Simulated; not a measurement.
**Response to strain in InAs**

Take InAs in the zinc blende structure (space group F-43m, No. 216; a = 6.110 Å) as the base. Axes: x, y, z lie along the cube axes.

Strains are applied to the cell and any free atomic positions relax; under biaxial strain the out-of-plane vector relaxes too.

Calculations: r2SCAN/PAW, spin-orbit coupling left out.

Candidates:
(a) biaxial strain −2.00 %, plane normal [001], relaxed out of plane
(b) biaxial strain −2.50 %, plane normal [001], relaxed out of plane
(c) biaxial strain −1.00 %, plane normal [001], relaxed out of plane
(d) biaxial strain −3.00 %, plane normal [001], relaxed out of plane

Task: Order them by out-of-plane strain, highest first.

Result: (d) biaxial strain −3.00 %, plane normal [001], relaxed out of plane (+3.19 %), (b) biaxial strain −2.50 %, plane normal [001], relaxed out of plane (+2.67 %), (a) biaxial strain −2.00 %, plane normal [001], relaxed out of plane (+2.14 %), (c) biaxial strain −1.00 %, plane normal [001], relaxed out of plane (+1.07 %)

Stability against distortions was not tested.
